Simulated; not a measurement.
A structure of Si0.75Ge0.25, ordered (1 1 1) on silicon (1 1 1) (film strained to the substrate, faces as cut) off equilibrium:

```
CELL_PARAMETERS angstrom
      6.69935     0.00000     0.03477
      0.00000     3.86787     0.01341
      1.55016    -0.38028    29.76559
ATOMIC_POSITIONS crystal
  Si 0.46489 0.64073 0.06445
  Si 0.96900 0.14046 0.05883
  Si 0.80260 0.63852 0.03512
  Si 0.31581 0.13772 0.03409
  Si 0.09811 0.64743 0.16780
  Si 0.60103 0.14698 0.16862
  Si 0.43959 0.64525 0.14302
  Si 0.94102 0.14564 0.14017
  Si 0.73565 0.65312 0.27446
  Si 0.23399 0.15311 0.27392
  Si 0.07458 0.65167 0.24741
  Si 0.57611 0.15162 0.24806
  Si 0.37286 0.65622 0.37904
  Si 0.87136 0.15580 0.38127
  Si 0.71367 0.65502 0.35395
  Si 0.21134 0.15517 0.35339
  Si 0.01212 0.64642 0.48557
  Si 0.50119 0.14667 0.48758
  Si 0.35016 0.64640 0.45772
  Si 0.84654 0.14621 0.46193
  Ge 0.11531 0.63777 0.56272
  Ge 0.28203 0.62144 0.67017
  Ge 0.58242 0.62073 0.77326
  Ge 0.87951 0.63075 0.88874
  Si 0.34621 0.13689 0.56234
  Si 0.95760 0.61850 0.63883
  Si 0.45599 0.12268 0.63711
  Si 0.78314 0.11886 0.66322
  Si 0.24368 0.61915 0.75081
  Si 0.76064 0.11901 0.74442
  Si 0.07459 0.12090 0.77778
  Si 0.55655 0.62826 0.85388
  Si 0.05765 0.12839 0.85884
  Si 0.38870 0.12967 0.88264
  Si 0.68533 0.62852 0.96208
  Si 0.47351 0.12986 0.95954
```

Level of theory: PBE (plane waves to 420 eV, PAW). No spin–orbit coupling; the runs are not spin-polarised. Its k-point mesh 4×6×1, Fermi–Dirac width 0.05 eV.

**Question.** What forces act on the atoms (eV/Å, in the order given), and what is the pressure?

**Answer.** 
| atom | Fx | Fy | Fz |
|---|---|---|---|
| Si1 | 0.033 | -0.036 | -0.030 |
| Si2 | 0.016 | -0.016 | 0.023 |
| Si3 | -0.145 | 0.001 | -0.033 |
| Si4 | -0.072 | 0.039 | 0.094 |
| Si5 | -0.012 | -0.006 | 0.001 |
| Si6 | 0.020 | -0.006 | -0.109 |
| Si7 | -0.064 | 0.002 | 0.084 |
| Si8 | 0.076 | -0.007 | -0.158 |
| Si9 | 0.030 | -0.015 | 0.031 |
| Si10 | -0.019 | -0.013 | -0.059 |
| Si11 | -0.022 | -0.009 | -0.050 |
| Si12 | 0.035 | -0.006 | 0.048 |
| Si13 | 0.038 | -0.038 | -0.057 |
| Si14 | -0.071 | -0.027 | 0.078 |
| Si15 | 0.014 | -0.018 | -0.007 |
| Si16 | 0.000 | -0.008 | 0.067 |
| Si17 | 0.125 | -0.015 | 0.241 |
| Si18 | -0.044 | 0.003 | -0.040 |
| Si19 | 0.022 | 0.000 | -0.022 |
| Si20 | -0.076 | 0.009 | 0.102 |
| Ge21 | 0.229 | -0.040 | -0.008 |
| Ge22 | 0.002 | 0.073 | -0.160 |
| Ge23 | -0.090 | 0.006 | -0.069 |
| Ge24 | -0.413 | -0.033 | -0.127 |
| Si25 | -0.359 | 0.029 | 0.040 |
| Si26 | 0.250 | 0.047 | -0.246 |
| Si27 | -0.221 | -0.064 | 0.402 |
| Si28 | 0.000 | 0.034 | -0.058 |
| Si29 | 0.299 | 0.034 | 0.028 |
| Si30 | -0.103 | 0.029 | 0.054 |
| Si31 | -0.063 | 0.000 | -0.041 |
| Si32 | 0.300 | -0.016 | 0.131 |
| Si33 | -0.166 | 0.014 | 0.357 |
| Si34 | -0.118 | 0.017 | -0.183 |
| Si35 | 0.314 | 0.080 | -0.295 |
| Si36 | 0.258 | -0.043 | -0.032 |

Pressure: -0.51 GPa.
